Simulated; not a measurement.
Starting geometry of a relaxation of a model of amorphous Si25O58 on wurtzite ZnO (1-100), as a machine-learned potential (CHGNet) left it. It is a model cell: composition and starting density were chosen by hand.

```yaml
crystal:
  lattice:
    - [9.83847, 0.00000, 0.00000]
    - [0.00000, 10.58758, 0.00000]
    - [0.00000, 0.00000, 24.11413]
  atoms:
    - { symbol: O, position: [0.00797, 0.07359, 0.02087] }
    - { symbol: O, position: [0.02491, 0.58856, 0.03855] }
    - { symbol: O, position: [0.34440, 0.07917, 0.01882] }
    - { symbol: O, position: [0.34310, 0.58179, 0.00844] }
    - { symbol: O, position: [0.67001, 0.08269, 0.02774] }
    - { symbol: O, position: [0.67607, 0.57692, 0.02447] }
    - { symbol: O, position: [0.21406, 0.34368, 0.05560] }
    - { symbol: O, position: [0.18307, 0.82607, 0.05073] }
    - { symbol: O, position: [0.51523, 0.31667, 0.05651] }
    - { symbol: O, position: [0.50217, 0.82094, 0.05776] }
    - { symbol: O, position: [0.84504, 0.30921, 0.05401] }
    - { symbol: O, position: [0.84292, 0.82002, 0.04833] }
    - { symbol: O, position: [0.17420, 0.07015, 0.12974] }
    - { symbol: O, position: [0.16926, 0.56704, 0.13235] }
    - { symbol: O, position: [0.50249, 0.06182, 0.13394] }
    - { symbol: O, position: [0.50009, 0.55958, 0.12824] }
    - { symbol: O, position: [0.83998, 0.05928, 0.13269] }
    - { symbol: O, position: [0.83553, 0.56147, 0.13032] }
    - { symbol: O, position: [0.00760, 0.31376, 0.16740] }
    - { symbol: O, position: [0.00814, 0.81249, 0.16598] }
    - { symbol: O, position: [0.33757, 0.31255, 0.17024] }
    - { symbol: O, position: [0.33467, 0.81266, 0.16987] }
    - { symbol: O, position: [0.67333, 0.31221, 0.16972] }
    - { symbol: O, position: [0.67282, 0.80878, 0.16785] }
    - { symbol: O, position: [0.01084, 0.06359, 0.24704] }
    - { symbol: O, position: [0.00638, 0.56342, 0.24657] }
    - { symbol: O, position: [0.33629, 0.06240, 0.24967] }
    - { symbol: O, position: [0.33812, 0.56310, 0.24688] }
    - { symbol: O, position: [0.67072, 0.06256, 0.24711] }
    - { symbol: O, position: [0.66900, 0.56071, 0.24696] }
    - { symbol: O, position: [0.17157, 0.31682, 0.28573] }
    - { symbol: O, position: [0.17106, 0.81409, 0.28690] }
    - { symbol: O, position: [0.50437, 0.31235, 0.28541] }
    - { symbol: O, position: [0.50674, 0.81286, 0.28573] }
    - { symbol: O, position: [0.84153, 0.31448, 0.28408] }
    - { symbol: O, position: [0.84015, 0.81417, 0.28217] }
    - { symbol: O, position: [0.17612, 0.07449, 0.36917] }
    - { symbol: O, position: [0.17584, 0.57045, 0.36606] }
    - { symbol: O, position: [0.50541, 0.06841, 0.36512] }
    - { symbol: O, position: [0.49589, 0.56514, 0.36540] }
    - { symbol: O, position: [0.83750, 0.07049, 0.35923] }
    - { symbol: O, position: [0.84122, 0.57132, 0.36246] }
    - { symbol: O, position: [0.00574, 0.33446, 0.39474] }
    - { symbol: O, position: [0.00650, 0.84398, 0.39467] }
    - { symbol: O, position: [0.33959, 0.32145, 0.39820] }
    - { symbol: O, position: [0.33878, 0.82498, 0.39960] }
    - { symbol: O, position: [0.67349, 0.32484, 0.39567] }
    - { symbol: O, position: [0.67790, 0.81463, 0.39997] }
    - { symbol: Zn, position: [0.97303, 0.23626, 0.98528] }
    - { symbol: Zn, position: [0.01635, 0.76440, 0.01046] }
    - { symbol: Zn, position: [0.34966, 0.25623, 0.00467] }
    - { symbol: Zn, position: [0.35631, 0.76755, 0.00512] }
    - { symbol: Zn, position: [0.68106, 0.25731, 0.99900] }
    - { symbol: Zn, position: [0.67059, 0.75995, 0.01534] }
    - { symbol: Zn, position: [0.17763, 0.01340, 0.04888] }
    - { symbol: Zn, position: [0.16775, 0.49572, 0.99953] }
    - { symbol: Zn, position: [0.50333, 0.00684, 0.05355] }
    - { symbol: Zn, position: [0.49991, 0.50591, 0.04511] }
    - { symbol: Zn, position: [0.84065, 0.00897, 0.05142] }
    - { symbol: Zn, position: [0.84819, 0.50627, 0.04977] }
    - { symbol: Zn, position: [0.17248, 0.25880, 0.12623] }
    - { symbol: Zn, position: [0.17449, 0.75049, 0.12494] }
    - { symbol: Zn, position: [0.50523, 0.24879, 0.13408] }
    - { symbol: Zn, position: [0.50074, 0.74841, 0.13226] }
    - { symbol: Zn, position: [0.83867, 0.24642, 0.13250] }
    - { symbol: Zn, position: [0.84011, 0.75156, 0.12738] }
    - { symbol: Zn, position: [0.01123, 0.00157, 0.16840] }
    - { symbol: Zn, position: [0.00408, 0.50369, 0.16752] }
    - { symbol: Zn, position: [0.33390, 0.00179, 0.17109] }
    - { symbol: Zn, position: [0.33508, 0.50104, 0.16803] }
    - { symbol: Zn, position: [0.67088, 0.99801, 0.16933] }
    - { symbol: Zn, position: [0.66707, 0.50172, 0.16760] }
    - { symbol: Zn, position: [0.00849, 0.25361, 0.24642] }
    - { symbol: Zn, position: [0.00992, 0.75320, 0.24505] }
    - { symbol: Zn, position: [0.33685, 0.25191, 0.24851] }
    - { symbol: Zn, position: [0.33644, 0.75276, 0.24861] }
    - { symbol: Zn, position: [0.67242, 0.25281, 0.24890] }
    - { symbol: Zn, position: [0.67203, 0.74978, 0.24687] }
    - { symbol: Zn, position: [0.17125, 0.00200, 0.29148] }
    - { symbol: Zn, position: [0.17245, 0.50734, 0.28875] }
    - { symbol: Zn, position: [0.50521, 0.00254, 0.28765] }
    - { symbol: Zn, position: [0.50187, 0.50138, 0.28819] }
    - { symbol: Zn, position: [0.84103, 0.00282, 0.28342] }
    - { symbol: Zn, position: [0.83909, 0.50340, 0.28579] }
    - { symbol: Zn, position: [0.17562, 0.26238, 0.36558] }
    - { symbol: Zn, position: [0.17055, 0.75919, 0.37124] }
    - { symbol: Zn, position: [0.50570, 0.25850, 0.36712] }
    - { symbol: Zn, position: [0.49631, 0.75234, 0.36507] }
    - { symbol: Zn, position: [0.83771, 0.25839, 0.36507] }
    - { symbol: Zn, position: [0.85300, 0.75845, 0.36166] }
    - { symbol: Zn, position: [0.00009, 0.02424, 0.40689] }
    - { symbol: Zn, position: [0.00515, 0.51892, 0.40804] }
    - { symbol: Zn, position: [0.34266, 0.00623, 0.40582] }
    - { symbol: Zn, position: [0.33574, 0.50562, 0.41318] }
    - { symbol: Zn, position: [0.67964, 0.01922, 0.40231] }
    - { symbol: Zn, position: [0.67072, 0.50438, 0.40329] }
    - { symbol: Si, position: [0.04341, 0.16871, 0.71971] }
    - { symbol: Si, position: [0.24453, 0.02836, 0.65411] }
    - { symbol: Si, position: [0.02724, 0.21029, 0.51201] }
    - { symbol: Si, position: [0.67476, 0.92771, 0.62312] }
    - { symbol: Si, position: [0.62029, 0.86812, 0.89343] }
    - { symbol: Si, position: [0.49823, 0.95939, 0.72852] }
    - { symbol: Si, position: [0.16757, 0.52853, 0.86559] }
    - { symbol: Si, position: [0.18281, 0.81180, 0.89242] }
    - { symbol: Si, position: [0.10763, 0.05916, 0.82808] }
    - { symbol: Si, position: [0.56241, 0.70528, 0.78880] }
    - { symbol: Si, position: [0.94608, 0.70530, 0.51642] }
    - { symbol: Si, position: [0.22325, 0.53443, 0.65312] }
    - { symbol: Si, position: [0.08587, 0.78258, 0.62031] }
    - { symbol: Si, position: [0.84601, 0.15060, 0.61933] }
    - { symbol: Si, position: [0.72863, 0.52581, 0.72201] }
    - { symbol: Si, position: [0.55849, 0.10966, 0.83493] }
    - { symbol: Si, position: [0.30362, 0.12565, 0.53600] }
    - { symbol: Si, position: [0.44256, 0.46909, 0.74301] }
    - { symbol: Si, position: [0.81551, 0.67090, 0.62210] }
    - { symbol: Si, position: [0.55251, 0.97715, 0.51149] }
    - { symbol: Si, position: [0.82246, 0.07866, 0.88782] }
    - { symbol: Si, position: [0.24697, 0.40318, 0.53266] }
    - { symbol: Si, position: [0.02555, 0.44802, 0.75173] }
    - { symbol: Si, position: [0.32856, 0.29093, 0.83061] }
    - { symbol: Si, position: [0.68004, 0.75575, 0.46555] }
    - { symbol: O, position: [0.94605, 0.73956, 0.65278] }
    - { symbol: O, position: [0.22318, 0.67553, 0.86452] }
    - { symbol: O, position: [0.15668, 0.30394, 0.97074] }
    - { symbol: O, position: [0.98030, 0.08996, 0.86905] }
    - { symbol: O, position: [0.56375, 0.97791, 0.57875] }
    - { symbol: O, position: [0.94543, 0.17147, 0.45530] }
    - { symbol: O, position: [0.59921, 0.43007, 0.72742] }
    - { symbol: O, position: [0.57055, 0.81632, 0.95267] }
    - { symbol: O, position: [0.09814, 0.49885, 0.69522] }
    - { symbol: O, position: [0.04999, 0.80262, 0.93336] }
    - { symbol: O, position: [0.36511, 0.51718, 0.68735] }
    - { symbol: O, position: [0.34406, 0.27388, 0.53542] }
    - { symbol: O, position: [0.17424, 0.15582, 0.67870] }
    - { symbol: O, position: [0.75795, 0.55176, 0.65687] }
    - { symbol: O, position: [0.09716, 0.34968, 0.51152] }
    - { symbol: O, position: [0.28231, 0.41490, 0.86644] }
    - { symbol: O, position: [0.29447, 0.85500, 0.93916] }
    - { symbol: O, position: [0.93642, 0.20232, 0.56846] }
    - { symbol: O, position: [0.02268, 0.62291, 0.47116] }
    - { symbol: O, position: [0.69481, 0.65998, 0.75294] }
    - { symbol: O, position: [0.77530, 0.93043, 0.89615] }
    - { symbol: O, position: [0.31898, 0.06826, 0.59738] }
    - { symbol: O, position: [0.69492, 0.77599, 0.61612] }
    - { symbol: O, position: [0.68928, 0.20676, 0.61824] }
    - { symbol: O, position: [0.04836, 0.05247, 0.76449] }
    - { symbol: O, position: [0.90927, 0.17324, 0.68062] }
    - { symbol: O, position: [0.20669, 0.68247, 0.63545] }
    - { symbol: O, position: [0.61516, 0.74927, 0.84955] }
    - { symbol: O, position: [0.08163, 0.51464, 0.80783] }
    - { symbol: O, position: [0.86257, 0.46732, 0.75043] }
    - { symbol: O, position: [0.55066, 0.82718, 0.49492] }
    - { symbol: O, position: [0.62492, 0.95845, 0.68560] }
    - { symbol: O, position: [0.05142, 0.29726, 0.75566] }
    - { symbol: O, position: [0.31127, 0.50834, 0.49285] }
    - { symbol: O, position: [0.52209, 0.07706, 0.77067] }
    - { symbol: O, position: [0.82704, 0.80117, 0.49181] }
    - { symbol: O, position: [0.21993, 0.17348, 0.83231] }
    - { symbol: O, position: [0.50991, 0.34705, 0.97114] }
    - { symbol: O, position: [0.13001, 0.92077, 0.64286] }
    - { symbol: O, position: [0.81970, 0.99906, 0.61196] }
    - { symbol: O, position: [0.22585, 0.44850, 0.59756] }
    - { symbol: O, position: [0.39870, 0.03749, 0.49427] }
    - { symbol: O, position: [0.47053, 0.23222, 0.85467] }
    - { symbol: O, position: [0.66601, 0.05568, 0.47929] }
    - { symbol: O, position: [0.08190, 0.51518, 0.92350] }
    - { symbol: O, position: [0.72085, 0.14148, 0.84101] }
    - { symbol: O, position: [0.66093, 0.60634, 0.46703] }
    - { symbol: O, position: [0.35439, 0.97512, 0.69748] }
    - { symbol: O, position: [0.05576, 0.78902, 0.55360] }
    - { symbol: O, position: [0.14836, 0.10221, 0.51470] }
    - { symbol: O, position: [0.84107, 0.39677, 0.97814] }
    - { symbol: O, position: [0.86550, 0.61656, 0.56266] }
    - { symbol: O, position: [0.36122, 0.34770, 0.76829] }
    - { symbol: O, position: [0.16927, 0.92085, 0.84457] }
    - { symbol: O, position: [0.52276, 0.98524, 0.87236] }
    - { symbol: O, position: [0.48809, 0.82417, 0.75964] }
    - { symbol: O, position: [0.45532, 0.58578, 0.78833] }
    - { symbol: O, position: [0.81212, 0.16371, 0.94434] }
```

Method: PBE, scalar-relativistic without spin-orbit coupling (plane waves to 420 eV, PAW). Sampling: the zone centre alone; Fermi-Dirac width 0.05 eV; no spin polarisation. One k-point is coarse where levels lie close to the Fermi energy, as here: forces can move by some tenths of an eV/Å on a denser mesh. The cell may change along c alone.

Bonds are counted up to O-O 1.58 Å, O-Zn 2.32 Å, O-Si 1.90 Å, Zn-Zn 2.68 Å, Zn-Si 2.56 Å, Si-Si 2.60 Å. Two cations that share two anions don't count as bonded, nor two that share one unless they lie closer than Zn-Zn 2.61 Å, Zn-Si 2.49 Å, Si-Si 2.38 Å.

**Question.** What does the relaxation do?

**Answer.** The energy falls by 29 meV/atom in 20 steps, and the largest force component goes from 1.45 to 0.027 eV/Å. The run converged. The volume changes by +0.7 %, to 2529.5 Å³ (the energy change holds a step of up to some meV/atom where a fresh plane-wave basis is taken at the new cell). Stress components of up to 1.2 GPa stay. Mean coordination at one set of cut-offs (metal atoms count anions alone where O, N, F or Cl are present; crystal and film together): O 2.81 to 2.81, Zn 4.12 to 4.00, Si 4.00 to 4.00. A later run seeded with moments kept them and lay lower, so this end isn't the lowest state found.

**Question.** How do the atoms move (Å, apart from the cell's own change and a common shift)?

**Answer.** 
| atom | dx | dy | dz |
|---|---|---|---|
| O172 | 0.54 | -0.51 | 1.42 |
| O159 | 0.02 | -0.49 | 0.67 |
| O124 | 0.05 | 0.15 | 0.67 |
| O11 | -0.62 | -0.28 | 0.06 |
| Zn53 | -0.04 | -0.60 | -0.25 |
| Zn51 | -0.13 | -0.40 | -0.14 |
| Zn56 | -0.09 | 0.25 | -0.36 |
| O5 | -0.05 | -0.38 | 0.00 |
| O129 | 0.29 | 0.20 | -0.06 |
| O2 | -0.14 | 0.05 | -0.31 |
| O179 | 0.13 | 0.25 | -0.16 |
| O166 | -0.08 | -0.23 | -0.20 |
| O145 | 0.18 | 0.26 | -0.02 |
| O3 | -0.10 | -0.29 | 0.03 |
| Zn58 | -0.11 | 0.27 | 0.09 |
| O7 | 0.02 | -0.30 | 0.01 |
| O142 | 0.19 | 0.18 | -0.12 |
| O9 | 0.00 | 0.28 | -0.01 |
| Zn60 | -0.07 | 0.27 | -0.01 |
| Si117 | 0.15 | 0.18 | -0.12 |
| O125 | 0.19 | 0.19 | 0.00 |
| Si101 | 0.20 | 0.13 | -0.09 |
| O43 | -0.01 | 0.12 | -0.21 |
| O167 | 0.14 | 0.13 | -0.14 |
| O176 | 0.17 | 0.13 | -0.07 |
| Zn52 | -0.21 | 0.01 | 0.07 |
| Zn49 | 0.14 | -0.16 | -0.04 |
| O150 | 0.15 | 0.00 | -0.15 |
| Si112 | 0.14 | 0.10 | -0.13 |
| Zn55 | -0.10 | -0.08 | 0.16 |
| O138 | 0.14 | -0.15 | -0.02 |
| Zn57 | -0.08 | -0.18 | 0.05 |
| O10 | -0.10 | -0.17 | 0.00 |
| O158 | 0.19 | 0.00 | -0.05 |
| O164 | 0.15 | 0.10 | -0.07 |
| Zn61 | -0.14 | -0.08 | 0.09 |
| O14 | -0.04 | 0.00 | 0.18 |
| Zn65 | -0.14 | -0.05 | 0.11 |
| O139 | 0.15 | -0.05 | 0.07 |
| O8 | -0.14 | -0.06 | 0.09 |
| O149 | 0.13 | 0.10 | -0.04 |
| O13 | -0.08 | -0.06 | 0.13 |
| O156 | 0.09 | 0.08 | -0.10 |
| O160 | 0.09 | 0.02 | -0.12 |
| Si120 | 0.12 | 0.06 | -0.07 |
| Si105 | 0.14 | 0.04 | 0.00 |
| O155 | -0.09 | -0.02 | -0.12 |
| O23 | -0.15 | -0.01 | 0.01 |
| Zn67 | -0.08 | -0.03 | 0.12 |
| O4 | -0.14 | 0.01 | 0.04 |
| Zn50 | -0.09 | 0.08 | -0.08 |
| O127 | -0.05 | -0.11 | 0.08 |
| O19 | -0.14 | -0.02 | 0.01 |
| O1 | -0.05 | -0.03 | 0.13 |
| O130 | 0.04 | -0.03 | -0.13 |
| Zn59 | -0.02 | -0.07 | 0.12 |
| O177 | 0.09 | 0.10 | 0.02 |
| Zn63 | -0.10 | -0.02 | -0.08 |
| O175 | 0.08 | 0.04 | 0.09 |
| Si119 | 0.07 | 0.00 | -0.11 |
| O17 | -0.07 | -0.04 | 0.10 |
| O45 | -0.04 | 0.02 | -0.12 |
| O46 | -0.02 | 0.06 | -0.11 |
| O47 | -0.03 | 0.04 | -0.11 |
| Si106 | 0.10 | 0.07 | -0.02 |
| Si114 | 0.06 | 0.09 | -0.04 |
| O143 | 0.08 | 0.09 | -0.02 |
| Zn62 | -0.08 | -0.05 | 0.08 |
| O178 | 0.07 | 0.09 | -0.03 |
| O147 | 0.05 | -0.10 | 0.03 |
| O122 | 0.06 | 0.03 | -0.10 |
| O162 | 0.07 | 0.04 | -0.08 |
| O174 | 0.06 | 0.09 | -0.05 |
| O140 | 0.00 | 0.04 | -0.11 |
| O16 | -0.05 | 0.00 | 0.10 |
| O146 | 0.11 | 0.00 | 0.03 |
| Zn91 | -0.04 | 0.01 | 0.10 |
| O20 | -0.08 | -0.01 | 0.07 |
| O133 | 0.03 | 0.03 | -0.10 |
| Zn71 | -0.09 | -0.01 | 0.05 |
| O21 | -0.09 | -0.03 | -0.06 |
| Si102 | 0.08 | 0.05 | -0.06 |
| Si109 | 0.06 | 0.02 | -0.09 |
| O141 | 0.08 | 0.06 | -0.04 |
| O144 | 0.05 | -0.01 | -0.09 |
| O12 | -0.03 | -0.06 | 0.07 |
| O148 | 0.05 | 0.02 | -0.08 |
| Si111 | 0.08 | 0.05 | -0.03 |
| Si108 | 0.06 | 0.02 | -0.07 |
| O151 | 0.08 | 0.03 | -0.05 |
| O6 | -0.08 | 0.05 | 0.02 |
| O128 | 0.06 | 0.07 | -0.02 |
| O25 | -0.05 | 0.01 | 0.08 |
| O35 | -0.09 | -0.01 | -0.02 |
| O171 | 0.07 | 0.00 | -0.06 |
| O169 | 0.07 | 0.01 | -0.06 |
| O170 | 0.04 | 0.00 | -0.08 |
| O132 | 0.05 | 0.06 | -0.04 |
| Si98 | 0.07 | 0.01 | -0.05 |
| Si103 | 0.00 | -0.03 | -0.08 |
| O26 | -0.06 | -0.01 | 0.06 |
| O153 | 0.07 | -0.01 | -0.05 |
| Zn73 | -0.08 | 0.01 | 0.03 |
| O135 | 0.08 | 0.03 | -0.03 |
| Zn83 | -0.07 | 0.02 | 0.04 |
| Si115 | 0.06 | 0.00 | -0.06 |
| Zn66 | -0.06 | 0.00 | 0.06 |
| Zn70 | -0.06 | -0.02 | 0.05 |
| Zn64 | -0.06 | 0.00 | 0.05 |
| O137 | 0.07 | 0.01 | -0.03 |
| Zn77 | -0.08 | -0.01 | 0.00 |
| Zn84 | -0.05 | -0.03 | 0.05 |
| Zn68 | -0.05 | 0.00 | 0.05 |
| O173 | 0.05 | -0.02 | -0.05 |
| O154 | 0.06 | -0.01 | -0.05 |
| O29 | -0.07 | 0.00 | 0.03 |
| Si100 | 0.06 | -0.01 | -0.05 |
| O24 | -0.07 | 0.00 | 0.04 |
| Zn69 | -0.04 | -0.01 | 0.06 |
| Zn74 | -0.06 | -0.02 | 0.04 |
| O15 | -0.07 | -0.01 | 0.00 |
| O33 | -0.07 | 0.01 | -0.03 |
| O31 | -0.04 | 0.00 | -0.06 |
| Si104 | 0.03 | 0.00 | 0.07 |
| O22 | -0.05 | 0.00 | 0.05 |
| Zn85 | -0.07 | 0.01 | -0.02 |
| Zn81 | -0.06 | 0.00 | 0.04 |
| Zn79 | -0.04 | 0.01 | 0.05 |
| Si97 | 0.06 | -0.03 | -0.01 |
| O131 | -0.01 | 0.07 | 0.00 |
| O18 | -0.04 | 0.00 | 0.05 |
| O161 | 0.04 | 0.00 | -0.05 |
| Zn93 | -0.02 | 0.03 | 0.05 |
| O36 | -0.06 | 0.01 | 0.02 |
| Zn75 | -0.05 | 0.00 | -0.04 |
| Zn89 | 0.02 | 0.02 | 0.06 |
| O27 | -0.05 | 0.01 | 0.04 |
| O37 | -0.04 | 0.02 | 0.04 |
| O168 | -0.02 | 0.01 | -0.06 |
| O136 | -0.01 | -0.03 | -0.05 |
| Zn94 | -0.03 | -0.02 | -0.04 |
| Si99 | 0.01 | -0.06 | 0.00 |
| O44 | -0.02 | 0.05 | -0.03 |
| Si118 | -0.01 | -0.02 | -0.06 |
| Zn54 | -0.04 | 0.01 | -0.04 |
| O38 | -0.02 | 0.05 | -0.02 |
| Si113 | 0.05 | 0.03 | -0.02 |
| O134 | 0.05 | -0.02 | -0.01 |
| O28 | -0.04 | 0.00 | 0.04 |
| O123 | -0.05 | -0.01 | 0.02 |
| Zn72 | -0.04 | 0.00 | 0.04 |
| O157 | 0.01 | -0.02 | -0.05 |
| Zn76 | -0.05 | 0.00 | 0.02 |
| O30 | -0.04 | -0.01 | 0.03 |
| O163 | 0.05 | 0.02 | -0.02 |
| O32 | -0.05 | 0.01 | 0.00 |
| Zn78 | -0.05 | -0.01 | 0.02 |
| O42 | -0.03 | 0.04 | 0.00 |
| Zn80 | -0.05 | -0.01 | 0.02 |
| O126 | 0.05 | 0.01 | -0.02 |
| Zn87 | -0.03 | 0.01 | -0.03 |
| Zn82 | -0.04 | 0.00 | 0.01 |
| Zn86 | -0.03 | 0.03 | -0.02 |
| Si107 | 0.02 | 0.00 | -0.04 |
| O41 | -0.03 | 0.03 | 0.02 |
| Zn90 | -0.02 | 0.04 | 0.00 |
| Zn95 | -0.02 | 0.03 | 0.02 |
| O40 | -0.04 | 0.01 | 0.00 |
| O34 | -0.04 | 0.00 | 0.01 |
| O48 | -0.03 | 0.01 | -0.03 |
| O165 | 0.03 | -0.01 | -0.02 |
| Si116 | 0.04 | 0.00 | 0.00 |
| O39 | -0.02 | 0.02 | 0.01 |
| Zn96 | -0.03 | -0.01 | 0.00 |
| Si121 | -0.01 | 0.01 | -0.03 |
| O152 | 0.00 | 0.00 | -0.03 |
| Zn92 | -0.02 | -0.01 | -0.01 |
| Si110 | 0.02 | 0.01 | 0.01 |
| Zn88 | -0.02 | 0.01 | 0.00 |
